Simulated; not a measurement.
Ge (diamond structure), cut as (111) film, 2 layers, monohydride (germanane, held at the bulk lattice); geometry relaxed with PBE. The relaxation kept the symmetry of its start, so a lower minimum of less symmetry isn't excluded. The in-plane lattice is held at the bulk value. With PBE the gap on the k-mesh of the run is 1.00 eV. k-points: Γ-centred 7×7×1 mesh; occupations: Fermi-Dirac, 0.020 eV; spin polarisation not allowed. Scalar-relativistic, no spin-orbit coupling.

**Question.** What gap does HSE06 run with an electronic-structure code give on the same geometry and mesh?

**Answer.** 1.71 eV, wider by 0.72 eV.
